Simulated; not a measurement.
Take InSb in the zinc blende structure (space group F-43m, No. 216; a = 6.519 Å) as the base.

It is then changed as follows: a fraction x = 0.5 of the Sb sites is given to As, ordered in a cell of 4 atoms (starting symmetry P-4m2) and fully relaxed.

The other end (x = 1) is InAs in the zinc blende structure (space group F-43m, No. 216): 28.20 Å³/atom, gap zero.

Levels (PAW): PBEsol (420 eV, without spin-orbit coupling); r2SCAN (500 eV, no spin-orbit coupling).

The geometry is relaxed with PBEsol.

| Item | Value |
|---|---|
| PBEsol pressure | 0.0 GPa |

Question: How does going to r2SCAN change the pressure?

Answer: The pressure goes from zero to 0.7 GPa.

Single points use the geometry relaxed with PBEsol. Their cutoffs differ, which shifts pressures a little. Each cell is one ordered arrangement of few atoms, which overstates ordering effects compared with a random alloy. Spin-orbit coupling, missing from the scalar runs, can matter with Sb. Stability against distortions was not tested. All final runs are without spin polarisation. A zero or small gap of In2SbAs, InSb and InAs can be the functional's error rather than a property of the material.
